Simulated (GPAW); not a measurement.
GPAW run on RbAlO₃ (Pm-3m, 5 atoms in the cell): self-consistent single point.

Level of theory: PBEsol, GPAW PAW datasets PBEsol (made by gpaw-setup) (plane waves; GPAW 25.7.0).

```yaml
crystal:
  lattice:
    - [3.94407, 0.00000, 0.00000]
    - [0.00000, 3.94407, 0.00000]
    - [0.00000, 0.00000, 3.94407]
  atoms:
    - { symbol: Rb, position: [0.00000, 0.00000, 0.00000] }
    - { symbol: Al, position: [0.50000, 0.50000, 0.50000] }
    - { symbol: O, position: [0.50000, 0.50000, 0.00000] }
    - { symbol: O, position: [0.00000, 0.50000, 0.50000] }
    - { symbol: O, position: [0.50000, 0.00000, 0.50000] }
```

Reference input (self-consistent single point, DFT PBEsol, plane waves, GPAW PAW datasets PBEsol (made by gpaw-setup)): mode = pw; ecut = 950 eV; xc = PBEsol; kpts = 8 8 8; mesh shift (steps) = 0 0 0; occupations.name = methfessel-paxton; occupations.width = 0.05 eV; occupations.order = 1; nbands = -11; convergence.forces = 0.001 eV/Å; symmetry.symmorphic = false; symmetry.tolerance = 0.0005. This run's input differs from it in these lines:

```diff
@@ -17,3 +17,3 @@
             xc='PBEsol',
-            kpts={'size': (8, 8, 8), 'gamma': True},
+            kpts={'size': (6, 6, 6), 'gamma': True},
             occupations={'name': 'methfessel-paxton', 'width': 0.05, 'order': 1},
```

Output, abridged:

```
     iter     time        total  log10-change:
                         energy   eigst   dens  force
iter:   1 --:--:--   -30.035623
iter:   2 --:--:--   -29.751558   -1.48  -1.08
iter:   3 --:--:--   -28.993794   -1.73  -1.15
iter:   4 --:--:--   -29.066488   -1.60  -1.37
iter:   5 --:--:--   -28.898498   -1.91  -1.51
iter:   6 --:--:--   -28.901743   -3.52  -2.28
iter:   7 --:--:--   -28.900671c  -3.63  -2.61
iter:   8 --:--:--   -28.900422c  -4.55  -2.58
iter:   9 --:--:--   -28.900407c  -5.92  -3.44
iter:  10 --:--:--   -28.900402c  -5.94  -3.62
iter:  11 --:--:--   -28.900391c  -6.18  -3.76
iter:  12 --:--:--   -28.900391c  -8.13c -4.43c
iter:  13 --:--:--   -28.900391c  -8.41c -4.46c -22.68c
Converged after 13 iterations.

Dipole moment: (-0.000000, -0.000000, -0.000000) |e|*Ang

Energy contributions relative to reference atoms: (reference = -93744.960256)

Kinetic:        +24.981800
Potential:      -24.103953
External:        +0.000000
XC:             -30.365538
Entropy (-ST):   +0.000358
Local:           +0.587061
SIC:             +0.000000
--------------------------
Free energy:    -28.900272
Extrapolated:   -28.900391

Showing only first 2 kpts
 Kpt  Band  Eigenvalues  Occupancy
  0    13      3.79927   -0.00000
  0    14      3.79927   -0.00000
  0    15      3.79927   -0.00000
  0    16      9.43345    0.00000

  1    13      3.34253    2.00000
  1    14      3.67966   -0.03374
  1    15      3.67966   -0.03374
  1    16     10.03111    0.00000

Fermi level: 3.59270

No gap
No difference between direct/indirect transitions
Energy (eV): -28.900391

Forces in eV/Ang:
  0 Rb   -0.00000   -0.00000   -0.00000
  1 Al    0.00000    0.00000    0.00000
  2 O     0.00000   -0.00000    0.00000
  3 O     0.00000    0.00000    0.00000
  4 O    -0.00000    0.00000    0.00000

Stress tensor:
     0.032493     0.000000     0.000000
     0.000000     0.032493     0.000000
     0.000000     0.000000     0.032493
Stress (GPa, Voigt): [5.2059 5.2059 5.2059 0.     0.     0.    ]
```

The run converged in 13 iterations. GPAW prints stress with tension positive. Against the reference run the free energy falls by 4.9 meV/atom.

The run is spin-paired. With Rb⁺ and Al³⁺, the formula leaves holes in the O 2p bands, so a magnetic state could lie lower; none was tried.

The starting cell comes from a database of computed structures (which also holds hypothetical and non-ambient phases and stackings), without a prior relaxation at this level. The run gives no clean gap (levels at the Fermi energy touch, overlap or are partly filled at this smearing), which alone does not show that the compound is a metal.
